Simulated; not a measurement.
Output of an unnamed-code run (abridged):

```
WARN the atoms were moved onto the symmetric positions of the space group found under crystal.symmetry.tolerance 1.0e-5 (fractional …
WARN basis.ecutwfc = 420 eV, the default
WARN dft: RAYON_NUM_THREADS=1 ignored (pool sized by the plan → 1); use --threads N
Pseudopotentials: kind: paw
Pseudopotential: Mg, paw, valence charge 10
Pseudopotential: Mn, paw, valence charge 15
Pseudopotential: O, paw, valence charge 6
Crystal: 7 atoms, lattice volume = 83.987 Å³
Basis set: ecut = 420 eV, 1629 PW (Γ)
Bands: 44, of which v1, the nominal top of the filled ones, is band 32 counted from 1 (31 counted from 0)
Symmetry: 12 space group operations
Space group: P-3m1 (ITA 164), of the structure as read, at distance tolerance 4.4e-5 Å
Magnetic group: BNS 164.85 (UNI 1315), of the structure as read, at distance tolerance 4.4e-5 Å
k-points: 16 of 98
PAW frozen core: Mg, regenerated for the run's functional, and the local potential with it
PAW frozen core: Mn, regenerated for the run's functional, and the local potential with it
PAW frozen core: O, regenerated for the run's functional, and the local potential with it
Initial density: superposition of atomic densities (chi_scale 0.1, normalization cell, long waves 1 % of neutral atoms (reshape's long-wave potential 1.01 eV rms, cloud 2.07 Å wide))
Starting moments: Σ|m| = 8 μB on 2 of 7 sites
Initial wavefunctions: pseudopotential atomic-orbital guess
Eigensolver: davidson
Functional: x = slater, c = lda
SCF iter   1: F=—  HF=-11807.224639 eV  |F-HF|=—  |Δ(HF+E_count)|=         —  Δρ=8.39e-2 (↑8.39e-2 ↓7.38e-2)  dr2=2.37e1  dr2_m=2.64e-1  M=7.798 μB ∫|m|=7.960 μB  β_m=0.30  ethr=3.10e-3  ⟨swp⟩=6.2  Hψ=5404  notcnv=0  defer=12
Mixer restart at iter 1: flushing history
all-band conjugate gradients solve this SCF's bands
preconditioner: auto → Kerker (q_TF=auto, 2.607 Å⁻¹)
spin=Collinear: Kerker preconditioning applied to the charge; magnetization (m = ρ↑ − ρ↓) channel mixes plain (no charge-response kernel on spin).
SCF iter   2: F=—  HF=-11806.843501 eV  |F-HF|=—  |Δ(HF+E_count)|=   3.81e-1  Δρ=3.30e-2 (↑3.30e-2 ↓2.59e-2)  dr2=4.55e0  dr2_m=1.33e-1  M=7.999 μB ∫|m|=8.124 μB  β_m=0.36  ethr=3.10e-3  ⟨swp⟩=2.6  Hψ=2926  notcnv=0  defer=107
   [... lines left out ...]
SCF iter  12: F=—  HF=-11806.055406 eV  |F-HF|=—  |Δ(HF+E_count)|=   1.28e-6  Δρ=2.31e-5 (↑2.31e-5 ↓2.29e-5)  dr2=6.61e-6  dr2_m=7.37e-9  M=8.000 μB ∫|m|=8.103 μB  β_m=0.95  ethr=7.57e-8  ⟨swp⟩=2.3  Hψ=2074  notcnv=0  defer=114
SCF iter  13: F=—  HF=-11806.055405 eV  |F-HF|=—  |Δ(HF+E_count)|=   7.63e-7  Δρ=1.24e-5 (↑1.24e-5 ↓8.56e-6)  dr2=6.67e-7  dr2_m=2.07e-8  M=8.000 μB ∫|m|=8.103 μB  β_m=0.95  ethr=1.03e-8  ⟨swp⟩=2.2  Hψ=1974  notcnv=0  defer=114
SCF iter  14: F=—  HF=-11806.055405 eV  |F-HF|=—  |Δ(HF+E_count)|=   4.70e-8  Δρ=8.51e-6 (↑7.26e-6 ↓8.51e-6)  dr2=3.28e-7  dr2_m=2.11e-9  M=8.000 μB ∫|m|=8.103 μB  β_m=0.97  ethr=1.04e-9  ⟨swp⟩=2.4  Hψ=2295  notcnv=0  defer=114
SCF iter  15: F=-11806.055405 eV  HF=-11806.055405 eV  |F-HF|=2.63e-8  |Δ(HF+E_count)|=   3.51e-8  Δρ=3.40e-6 (↑2.66e-6 ↓3.40e-6)  dr2=3.06e-8  dr2_m=1.94e-10  M=8.000 μB ∫|m|=8.103 μB  ethr=1.56e-10  ⟨swp⟩=9.5  Hψ=6410  notcnv=0
SCF 1 converged in 15 iterations: F = -11806.055405 eV  dr2 = 3.06e-8
this state was not tested for a lower state beside it, because too few of the mixer's solves of this state at the end of the SCF gave a reading for the test …
SCF converged after 15 iterations
Magnetization: 8.0000 μB (36.0000 up, 28.0000 down)
Absolute magnetization: 8.1177 μB (∫|ρ↑−ρ↓|, with the PAW one-centre terms)
Spin contamination: 0.1035 ħ² per cell (⟨S²⟩ above its minimum at these occupations)
Per-site moments (μB) at R_I (Å): [(0.007580720187936318, 0.9008669055898699), (3.2360599885974435, 0.8080625105617777), (3.2360599885974435, 0.8080625105617777), (0.11260766476224132, 0.9008669055898699), (0.11260766476224084, 0.9008669055898704), [...]
Free energy (F): -11806.055405 eV
Harris-Foulkes:  -11806.055405 eV  (|F-HF|=2.63e-8)
Internal energy: -11805.990968 eV  (E = F + TS)
E sigma→0 (E₀):  -11806.023186 eV
Entropy (-TS):   -0.064437 eV (-9.205 meV/atom)
Fermi energy:    8.038555 eV
--- Per-component energies (eV) ---
  E_band       = -1044.602520
  E_kinetic    = 1356.908206
  E_local      = -8949.927343  (includes V_loc(G=0)·N_el)
  E_nonlocal   = 1335.688829
  E_hartree    = 3395.195301
  E_xc         = -518.600570
  E_vxc        = -666.928713  (∫ρ·V_xc dr)
  E_paw        = -3420.714980  (= ΣΔE_a)
  E_vpaw       = -910.742861  (= ΣTr[D̂ρ^β])
  E_aug_tail   = 0.003008  (compensation charges beyond the density's cutoff)
  E_ewald      = -5005.849492
  E_core_change = 1.306072  (= ΣΔE_core)
  E_smearing   = -0.064437  (= −TS)
  E_closure    = 0.000000  (closes the sum)
  Σ components = -11806.055405   (vs F -11806.055405, Δ=0.00e0)
--- Forces (eV/Å), atoms counted from 1 ---
  atom   1  Mg     0.00000000     0.00000000     0.00000000
  atom   2  Mn     0.00000000     0.00000000    -0.67279240
  atom   3  Mn    -0.00000000    -0.00000000     0.67279240
  atom   4  O     -0.00000000    -0.00000000     0.27058402
  atom   5  O      0.00000000     0.00000000    -0.27058402
  atom   6  O     -0.00000000    -0.00000000     1.60883889
   [... lines left out ...]
--- Stress (GPa, compression-positive) ---
      -21.509208      -0.000000       0.000000
       -0.000000     -21.509208       0.000000
        0.000000       0.000000     -14.759518
  P = ⅓ Tr σ = -19.2593 GPa (-192.593 kbar)
  The stress holds the Pulay correction. Without it, at fixed plane waves, as pw.x and ABINIT print it: P = -19.8564 GPa
--- Band table (eV; the first three rows and the last of 32) ---
  k-point 0 ↑: bands = ["-73.1816", "-73.1816", "-66.0668", "-42.2391", "-42.2390", "-42.2301", "-42.2301", "-42.2301", "-42.2301", "-33.5201", "-33.4757", "-33.4757", "-10.9680", "-10.7769", "-10.1093", "-9.6788", "1.5793", "2.2883", "2.2883", [...]
  k-point 1 ↑: bands = ["-73.1816", "-73.1816", "-66.0668", "-42.2391", "-42.2390", "-42.2301", "-42.2301", "-42.2301", "-42.2301", "-33.5201", "-33.4757", "-33.4757", "-10.9330", "-10.8285", "-10.0741", "-9.6978", "1.7405", "2.1409", "2.2947", [...]
  k-point 2 ↑: bands = ["-73.1804", "-73.1804", "-66.0661", "-42.2430", "-42.2430", "-42.2368", "-42.2367", "-42.2330", "-42.2330", "-33.5187", "-33.4836", "-33.4775", "-10.8094", "-10.6448", "-10.0469", "-9.6522", "1.5918", "2.0802", "2.2883", [...]
  k-point 15 ↓: bands = ["-69.2298", "-69.2298", "-66.0580", "-38.4945", "-38.4945", "-38.4702", "-38.4702", "-38.3415", "-38.3411", "-33.5059", "-33.5020", "-33.4913", "-9.8355", "-9.8239", "-9.3679", "-9.2882", "2.5095", "2.5359", "2.6703", [...]
```

The structure:

```
CELL_PARAMETERS angstrom
      3.09290     0.00000     0.00000
     -1.54645     2.67853     0.00000
      0.00000     0.00000    10.13797
ATOMIC_POSITIONS crystal
  Mg 0.00000 0.00000 0.00000
  Mn 0.00000 0.00000 0.73073
  Mn 0.00000 0.00000 0.26927
  O  0.66667 0.33333 0.12402
  O  0.33333 0.66667 0.87598
  O  0.66667 0.33333 0.65128
  O  0.33333 0.66667 0.34872
```
Moments meant for the start (each program seeds them in its own way; μB, in the order of the atoms Mg Mn Mn O O O O): 0.0 4.0 4.0 0.0 0.0 0.0 0.0.

**Question.** Reconstruct the input of this run.

**Answer.** Other spellings and defaults could give the same log, and not every line can be read from it. The input that was run (DFT, LDA (PW92), plane waves, PAW files made with PBE):

Unnamed-code input:
```yaml
crystal:
  lattice:
    - [3.092899, 0.000000, 0.000000]
    - [-1.546450, 2.678529, 0.000000]
    - [0.000000, 0.000000, 10.137973]
  atoms:
    - { symbol: Mg, position_ang: [0.000000, 0.000000, 0.000000] }
    - { symbol: Mn, position_ang: [0.000000, 0.000000, 7.408121], spin: 4.0 }
    - { symbol: Mn, position_ang: [0.000000, 0.000000, 2.729852], spin: 4.0 }
    - { symbol: O, position_ang: [1.546451, 0.892842, 1.257311] }
    - { symbol: O, position_ang: [-0.000002, 1.785687, 8.880662] }
    - { symbol: O, position_ang: [1.546451, 0.892842, 6.602659] }
    - { symbol: O, position_ang: [-0.000002, 1.785687, 3.535314] }
kpoints:
  mp_grid: { grid: [7, 7, 2] }
hamiltonian:
  xc: lda
  pseudopotentials: { paw: { folder: ./paw }, kind: paw }
magnetization:
  spin_polarized: true
scf:
  occupations: { method: gaussian, width: 0.2 }
output:
  forces: true
  eigenvalues: true
  stress: true
```

The starting cell comes from a database of computed structures (which also holds hypothetical and non-ambient phases and stackings), without a prior relaxation at this level. Its lattice was rescaled by a random factor within 2.5 % of one. The magnetic order is the one reached from the typed start; others were not searched systematically. With a pressure of about -19 GPa the cell is away from its equilibrium volume at this level. Forces in this geometry exceed 1 eV/Å. The unnamed code's pressure includes its estimate of the finite-basis (Pulay) stress. Without the estimate this run gives -19.86 GPa.

The unnamed code is a first-principles code.
